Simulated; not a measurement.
# HgS under a change: biaxial strain −2.50 %, plane normal [001], relaxed out of plane

Start from HgS in the zinc blende structure (space group F-43m, No. 216; a = 5.992 Å). Axes: x, y, z lie along the cube axes.

Perturbation: compressive biaxial strain of 2.50 % in the plane normal to [001], as in epitaxy on a mismatched substrate; the out-of-plane cell vector and the atoms relax.

The values are results of PBE, scalar-relativistic without spin-orbit coupling, not measurements. k-mesh 10×10×10 (Γ-centred); smearing 0.05 eV (Fermi–Dirac).

| quantity | base | changed | shift |
|---|---|---|---|
| volume per atom | 26.89 Å³ | 26.48 Å³ | -0.41 Å³ |
| space group | F-43m (No. 216) | I-4m2 (No. 119) | – |
| shortest interatomic distance | 2.594 Å | 2.583 Å | -0.011 Å |
| energy relative to the base (free energy F) | 0 meV/atom | +4.4 meV/atom | +4.4 meV/atom |
| pressure (mean of the normal stresses, compression positive) | 0.0 GPa | 0.7 GPa | +0.7 GPa |
| band gap | zero | zero | – |
| out-of-plane strain (rough) | – | +3.61 % | – |

Cost of the whole job for the changed cell (relaxation, final SCF and bands): around 30 core-seconds (rough).

The mesh was chosen for an insulator and is coarse for the gapless case. Without a gap, meshes like the base's 10×10×10 leave anisotropic stresses uncertain by several tenths of a GPa, and small strain energies with them. With Hg present, leaving out spin-orbit coupling can change the band edges. No phonon test of stability was made. All final runs are without spin polarisation. The zero or small gap of HgS can change with the level of theory.
